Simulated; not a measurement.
Where the default PAW files enter, the runs use the earlier of the program's two default sets.

By LDA and PBEsol, the system below comes out a metal.

Input:

```
Sn
1.0
    3.19860     0.00000     0.00000
   -1.59930     4.15799     0.00000
    1.59930     0.00000     4.15799
Sn
2
Direct
  0.75000   0.50000   0.50000
  0.00000   0.00000   0.00000
```

Space group of this cell: I4_1/amd. The cell is taken as given; by PBEsol its mean pressure is -1.5 GPa.

The current runs along the normal of the first two printed vectors, the (110) plane. All runs by the program, plane waves and PAW, without spin-orbit coupling; the base is PBEsol.

| run | mean pressure (GPa) | G/A, both spins (10¹⁵ S/m²) |
|---|---|---|
| base | -1.5 | 0.96 |
| all lengths scaled by 0.98 | 2.0 | 0.96 |
| all lengths scaled by 1.02 | -4.0 | 0.94 |
| lda in place of pbesol | -2.9 | 0.96 |
| lengths across the current scaled by 0.98, ions clamped | 0.7 | 0.99 |
| lengths across the current scaled by 1.02, ions clamped | -3.2 | 0.94 |
| lengths along the current scaled by 0.97, ions clamped | 0.2 | ___ |
| lengths along the current scaled by 1.03, ions clamped | -2.8 | 0.97 |

Question: Some entries are withheld; supply them.

Answer: 
- lengths along the current scaled by 0.97, ions clamped, G/A, both spins (10¹⁵ S/m²): 0.95
